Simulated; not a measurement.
# (InP)1/(ZnSe)5 wurtzite (10-10) superlattice on InP (InP and ZnSe held in this type, which need not be the stable form)

A (10-10) superlattice of 1 layers of InP and 5 of ZnSe (both in the wurtzite type), in-plane lattice that of InP; the cell holds In2P2Zn10Se10 (InP and ZnSe held in this type, which need not be the stable form).

These are PBE (plane waves to 420 eV, PAW) values and carry that method's errors. Spin–orbit coupling is left out; PBE gaps are too small against experiment. Its k-point mesh 6×4×1, Fermi–Dirac width 0.01 eV.

- period: 20.70 Å
- in-plane lattice vector: 4.208 Å
- strain of bulk ZnSe held on this lattice, in plane and along the normal: +3.95 and +3.84 %, then -2.76 %
- PBE gap of the superlattice over the mesh and listed points off it: 0.74 eV

```yaml
crystal:
  lattice:
    - [4.20770, 0.00000, 0.00000]
    - [0.00000, 6.90156, 0.00000]
    - [0.00000, 0.00000, 20.69562]
  atoms:
    - { symbol: In, position: [0.00000, 0.01153, 0.00441] }
    - { symbol: P, position: [0.00000, 0.38407, 0.99781] }
    - { symbol: In, position: [0.50000, 0.51153, 0.05414] }
    - { symbol: P, position: [0.50000, 0.88407, 0.06075] }
    - { symbol: Zn, position: [0.50000, 0.99423, 0.16859] }
    - { symbol: Se, position: [0.50000, 0.36987, 0.17621] }
    - { symbol: Zn, position: [0.00000, 0.50509, 0.22845] }
    - { symbol: Se, position: [0.00000, 0.87232, 0.22432] }
    - { symbol: Zn, position: [0.00000, 0.00122, 0.33645] }
    - { symbol: Se, position: [0.00000, 0.37170, 0.34003] }
    - { symbol: Zn, position: [0.50000, 0.50133, 0.39264] }
    - { symbol: Se, position: [0.50000, 0.87182, 0.38901] }
    - { symbol: Zn, position: [0.50000, 0.00113, 0.50122] }
    - { symbol: Se, position: [0.50000, 0.37167, 0.50481] }
    - { symbol: Zn, position: [0.00000, 0.50113, 0.55734] }
    - { symbol: Se, position: [0.00000, 0.87167, 0.55374] }
    - { symbol: Zn, position: [0.00000, 0.00133, 0.66591] }
    - { symbol: Se, position: [0.00000, 0.37182, 0.66954] }
    - { symbol: Zn, position: [0.50000, 0.50122, 0.72211] }
    - { symbol: Se, position: [0.50000, 0.87170, 0.71852] }
    - { symbol: Zn, position: [0.50000, 0.00509, 0.83010] }
    - { symbol: Se, position: [0.50000, 0.37232, 0.83423] }
    - { symbol: Zn, position: [0.00000, 0.49423, 0.88996] }
    - { symbol: Se, position: [0.00000, 0.86987, 0.88234] }
```
